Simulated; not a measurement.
# Al, response to strain

Take Al in the fcc (Cu type) structure (space group Fm-3m, No. 225; relaxed with 0.1 eV smearing) as the base.

```xyz
1
Lattice="0.0000 2.0206 2.0206 2.0206 0.0000 2.0206 2.0206 2.0206 0.0000" Properties=species:S:1:pos:R:3 pbc="T T T"
Al     0.0000     0.0000     0.0000
```

Cartesian axes are those of the cell as printed.

Strains are applied to the cell and any free atomic positions relax; under biaxial strain the out-of-plane vector relaxes too.

All numbers come from Kohn–Sham DFT with the PBE functional, run with PAW and 420 eV plane waves, without spin-orbit coupling.

Notes on the quantities. energy relative to the base: free energy F.

```tsv
biaxial strain, plane normal [111], relaxed out of plane (%)	energy relative to the base (meV/atom)
-2.5	8.6
-2.08	5.8
-1.67	3.6
-1.25	1.9
-0.83	?
-0.42	0.2
0	0.0
```

Task: Fit ΔE = Aε² + Bε³ (ε in %) to the rows shown and predict the withheld row.

Result: Least squares on the printed values gives A = 1.11 and B = -0.11 meV/atom (largest residual 0.0 meV/atom); this predicts 0.8 meV/atom, and the run gives 0.8 meV/atom, in agreement.

Whether these cells are dynamically stable was not tested.
